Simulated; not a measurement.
Band structure of Be (P-1, 2 atoms in the cell).

```yaml
crystal:
  lattice:
    - [2.26478, 0.00000, 0.00000]
    - [-1.13239, 1.96136, 0.00000]
    - [0.00000, 0.00000, 3.57410]
  atoms:
    - { symbol: Be, position: [0.33279, 0.66981, 0.75034] }
    - { symbol: Be, position: [0.66721, 0.33019, 0.24966] }
```

Computed with PBE (plane waves, PAW).

Settings: kpoints.mp_grid.grid = 13 13 8; hamiltonian.xc = pbe; hamiltonian.pseudopotentials = {kind: paw} (the program's default PAW files); scf.occupations.method = gaussian; scf.occupations.width = 0.272 eV; kpoints.band_path.npoints = 8.

The starting cell comes from a database of computed structures (which also holds hypothetical and non-ambient phases and stackings), without a prior relaxation at this level. Its atoms were displaced at random from the sites of space group no. 194.

Levels in eV from the Fermi level, bands 1 to 5:
| point | 1 | 2 | 3 | 4 | 5 |
|---|---|---|---|---|---|
| Γ | -11.19 | -4.31 | 1.20 | 16.07 | 16.17 |
| M | -4.85 | -3.00 | 3.76 | 6.59 | 6.85 |
| K | -2.31 | -0.89 | -0.83 | 6.76 | 6.86 |
| A | -9.04 | -9.03 | 10.72 | 10.76 | 17.74 |
| L | -3.48 | -3.47 | 1.71 | 1.71 | 12.13 |
| H | -0.98 | -0.98 | 0.49 | 0.51 | 6.40 |

Bands cross the Fermi level along this path, so the cell is metallic at this level.

Keys are those of the program.
